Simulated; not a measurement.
A free linear chain of Mo atoms, off equilibrium:

```
CELL_PARAMETERS angstrom
     11.00000     0.00000     0.00000
      0.00000    11.00000     0.00000
      0.00000     0.00000     4.40000
ATOMIC_POSITIONS crystal
  Mo 0.50000 0.50000 0.00000
  Mo 0.50000 0.50000 0.48000
```
Starting moments (μB, in the order of the record's atoms Mo Mo): 2.0 2.0.

These are PBE (plane waves to 420 eV, PAW) values and carry that method's errors. Mesh 1×1×70. Collinear spin, started with parallel moments, which weren't kept: the relaxation from this geometry ended non-magnetic. Periodic along z alone, with about 11 Å of vacuum beside it. A hypothetical model. Values not marked SOC lack spin–orbit coupling. Fermi–Dirac width 0.02 eV.

### Question
What forces act on the atoms (eV/Å, in the order given)?

### Answer
| atom | Fx | Fy | Fz |
|---|---|---|---|
| Mo1 | 0.000 | 0.000 | 3.094 |
| Mo2 | 0.000 | 0.000 | -3.094 |
